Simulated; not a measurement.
## The (001) surface of beta Ga2O3 in its 1x1 cell (cut with top plane O, bottom plane O), outermost plane spacing 0.55 Å in the ideal cut

Level of theory: PBE (plane waves to 420 eV, PAW).

Slab: 30 atoms, Ga12O18, 15.9 Å thick at the start; k 9x4x1, smearing 0.025 eV, dipole-corrected; all atoms relaxed; held to the part of the start's symmetry that mesh and held atoms allow; no spin, no spin-orbit, no U.

```
Property                                                                                    Value
-------------------------------------------------------------------  ----------------------------
surface energy (mean of both faces)                                                   102 meV/Å^2
surface energy before relaxation                                                        2.42 J/m²
ionisation potential (bulk valence edge below the top vacuum level)                       8.00 eV
electron affinity (the ionisation potential less the bulk band gap)                       5.99 eV
gap of the slab on its k-mesh                                                             1.35 eV
highest filled level below the top vacuum level                                           7.28 eV
energy released by relaxation                                                             1.89 eV
cost                                                                 very roughly 28 core-minutes
```
